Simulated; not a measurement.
Start of a relaxation of (ZnO)1/(CdO)5 wurtzite (11-20) superlattice on CdO (CdO held in this type, which need not be the stable form):

```
CELL_PARAMETERS angstrom
      6.35655     0.00000     0.00000
      0.00000     5.79656     0.00000
      0.00000     0.00000    10.69108
ATOMIC_POSITIONS crystal
  Zn 0.00000 0.00000 0.00000
  O  0.00000 0.37600 0.00000
  Zn 0.66667 0.50000 0.00000
  O  0.66667 0.87600 0.00000
  Cd 0.50000 0.00000 0.15673
  O  0.50000 0.37600 0.15673
  Cd 0.16667 0.50000 0.15673
  O  0.16667 0.87600 0.15673
  Cd 0.00000 0.00000 0.32836
  O  0.00000 0.37600 0.32836
  Cd 0.66667 0.50000 0.32836
  O  0.66667 0.87600 0.32836
  Cd 0.50000 0.00000 0.50000
  O  0.50000 0.37600 0.50000
  Cd 0.16667 0.50000 0.50000
  O  0.16667 0.87600 0.50000
  Cd 0.00000 0.00000 0.67164
  O  0.00000 0.37600 0.67164
  Cd 0.66667 0.50000 0.67164
  O  0.66667 0.87600 0.67164
  Cd 0.50000 0.00000 0.84327
  O  0.50000 0.37600 0.84327
  Cd 0.16667 0.50000 0.84327
  O  0.16667 0.87600 0.84327
```

All values below come from PBE (plane waves to 420 eV, PAW). Scalar-relativistic, without spin–orbit coupling. Its k-point mesh 5×5×3, Fermi–Dirac width 0.01 eV.

Held fixed: cell quantities a, b, angles; free forces relaxed under 0.02 eV/Å.

What does it relax into, and how much energy is released?

The energy falls by 0.944 eV, and the end has space group Pmc2_1, which the start had and the run cannot lower.

```
CELL_PARAMETERS angstrom
      6.35655     0.00000     0.00000
      0.00000     5.79656     0.00000
      0.00000     0.00000    10.60121
ATOMIC_POSITIONS crystal
  Zn 0.99009 0.99374 0.00000
  O  0.96455 0.34401 0.00000
  Zn 0.67658 0.49374 0.00000
  O  0.70212 0.84401 0.00000
  Cd 0.50044 0.99687 0.15424
  O  0.50435 0.38646 0.14908
  Cd 0.16623 0.49687 0.15424
  O  0.16232 0.88646 0.14908
  Cd 0.99900 0.99806 0.32563
  O  0.00153 0.38452 0.32791
  Cd 0.66767 0.49806 0.32563
  O  0.66514 0.88452 0.32791
  Cd 0.49850 0.00004 0.50000
  O  0.50189 0.38639 0.50000
  Cd 0.16817 0.50004 0.50000
  O  0.16478 0.88639 0.50000
  Cd 0.99900 0.99806 0.67437
  O  0.00153 0.38452 0.67209
  Cd 0.66767 0.49806 0.67437
  O  0.66514 0.88452 0.67209
  Cd 0.50044 0.99687 0.84576
  O  0.50435 0.38646 0.85092
  Cd 0.16623 0.49687 0.84576
  O  0.16232 0.88646 0.85092
```
